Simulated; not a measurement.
Given:

```xyz
4
Lattice="3.7726 0.0000 0.0000 0.0000 3.7726 0.0000 0.0000 0.0000 18.2254" Properties=species:S:1:pos:R:3 pbc="T T T"
Sn     1.8863     0.0000    10.2838
Sn     0.0000     1.8863     7.9415
O      0.0000     0.0000     9.1127
O      1.8863     1.8863     9.1127
```

These are r2SCAN, rigid bands (plane waves, PAW, scalar-relativistic) values and carry that method's errors. Condition of this run: functional r2SCAN. How the cell was made: cell and atoms relaxed with r2SCAN.

Task: Predict the electron conductivity mass (n e² τ/σ) at 300 K, by direction if it differs.

Result: 1.06 mₑ in the plane, the same along x and y; the cell is a single sheet with vacuum, so nothing conducts along z.

Task: What in-plane conductivity effective mass do dilute holes have at 300 K?

Result: 5.2 mₑ.

Task: And the band gap?

Result: 3.44 eV at this level; semilocal functionals usually fall short of the measured gap.

Rigid bands, one relaxation time for all states, no polarons. Spin-orbit coupling is left out; where it splits the top of the valence band it changes the hole mass and lowers the gap.
